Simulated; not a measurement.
Functionals compared on O on the 1x1 (110) surface of zinc-blende InP (cut with top plane In + P), one in a 2x1 cell, started at the site 'top P', in the program (plane waves, PAW). The structure was relaxed with PBE; the other rows are single points on it, each with its references at the same level. Cutoff 420 eV (500 eV for r2SCAN). The points keep PBE's geometry, so the relaxation of a polaron and the settling of charge on one site are left out.

Host crystal: zinc-blende InP, with a band gap (PBE, scalar-relativistic without spin-orbit coupling).

Set-up: 21 atoms, 8.9 Å thick at the start under the adsorbate (thin: gaps and levels are the slab's own); mesh 3x4x1; 0.01 eV smearing; dipole correction on; 8 atoms held, the rest relaxed; start symmetry kept, larger cells not searched; spin-polarised, no spin-orbit, no U, no dispersion correction. The starting moment vanished. At the end it is bonded to P. In PBE it is, or lies within 0.03 eV of, the lowest of the starts that converged. These notes are the PBE run's. r2SCAN: The program's check for a lower electronic state was not made. Adsorption energies are against ½ O2(g). A negative adsorption energy means that the adsorbate is more stable on the surface than in its reference.

```tsv
functional	adsorption energy (eV)	magnetic moment of the cell (μB)	rough cost of the single point
PBE	-1.70	0.00	–
RPBE	-1.57	0.00	very roughly 4 core-minutes
r2SCAN	(withheld)	0.00	about 10 core-minutes (a rough figure)
```

Complete the blanks.


- r2SCAN, adsorption energy (eV): -1.66

The program is a first-principles code.
